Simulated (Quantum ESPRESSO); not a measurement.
# Habitual settings against a tight run: a (101) slab of P (cut from a parent of space group no. 64; 16 atoms in the cell)

Self-consistent single point.

```
P
1.0
    5.61292     0.00000     0.00000
    0.00000    10.93008     0.00000
    0.00000     0.00000    18.47550
P
16
Direct
  0.77476   0.59835   0.45059
  0.06063   0.90362   0.40422
  0.44916   0.90352   0.38035
  0.38816   0.59802   0.47655
  0.94850   0.09508   0.37835
  0.88895   0.40738   0.47776
  0.27609   0.40085   0.45034
  0.55621   0.09395   0.40537
  0.42330   0.59503   0.59615
  0.71408   0.90196   0.54741
  0.09992   0.90657   0.52381
  0.05208   0.59589   0.62034
  0.60460   0.09405   0.52121
  0.54443   0.40333   0.62233
  0.93392   0.40924   0.59659
  0.22338   0.09317   0.54863
```

Method of the run: PBE, PseudoDojo standard norm-conserving (PBE) pseudopotentials (plane waves; Quantum ESPRESSO).

Base settings: ecutwfc = 45 Ry; occupations = smearing; smearing = gauss; degauss = 0.0099958 Ry; potentials = {P: P.upf}; K_POINTS = automatic 3 2 1 0 0 0; conv_thr = 1e-11 Ry; mixing_beta = 0.3.

Tight run (finer mesh or higher cutoff; not a proven limit): ecutwfc: 45 Ry → 63 Ry; conv_thr: 1e-11 Ry → 7.3e-11 Ry; K_POINTS: automatic 3 2 1 0 0 0 → automatic 5 3 1 0 0 0. It gave Fermi level (on the code's own zero) -2.07 eV; pressure averaged over the cell with its vacuum -0.50 GPa; largest force (vector length) 2.170 eV/Å.

Quick runs, as changes from the base:
- A: the base itself
- B: ecutwfc: 45 Ry → 27 Ry; smearing: gauss → fd; degauss: 0.0099958 Ry → 0.036749 Ry; conv_thr: 1e-11 Ry → 7.3e-06 Ry; K_POINTS: automatic 3 2 1 0 0 0 → automatic 1 1 1 0 0 0
- C: ecutwfc: 45 Ry → 25 Ry; smearing: gauss → fd; degauss: 0.0099958 Ry → 0.036749 Ry; K_POINTS: automatic 3 2 1 0 0 0 → automatic 2 2 1 0 0 0; potentials: PseudoDojo standard norm-conserving (LDA) [LDA (PW92)]

Energies are extrapolated to zero smearing width, which holds to low order in the width alone (under cold and Methfessel-Paxton smearing the free energy itself is taken).

Dashes: time of B, under 30 s; energy of C, another energy zero.

† marks runs with another functional, U, potentials or spin treatment: their distance from the tight run is not a convergence error alone.

The count of work is k-points × plane waves × bands × iterations; it is no time. Core times come from one kind of shared machine and are given to one figure; runs under 30 s give none.

The starting cell comes from a database of computed structures (which also holds hypothetical and non-ambient phases and stackings), without a prior relaxation at this level. The slab is cut from that crystal, and its faces are unrelaxed. Its atoms were displaced at random. Spin polarisation is off, though cut faces can carry moments; the slab shows no gap. In the base run, forces exceed 1 eV/Å. Without a gap this mesh is coarse (it stands for a supercell whose shortest in-plane vector is 17 Å).

```csv
run,energy less tight (meV/atom),largest miss in a force vector (eV/Å),count of work / tight,core time / tight (rough)
A,2.2,0.122,0.34,0.3
B,-183.6,1.583,0.016,–
C†,–,1.108,0.13,0.09
```

Among the runs at the tight run's level, the energy misses run from 2.2 to 183.6 meV/atom.

Left out of this page: 2 runs of the series outside the window shown, repeating another row's setting, or not comparable.
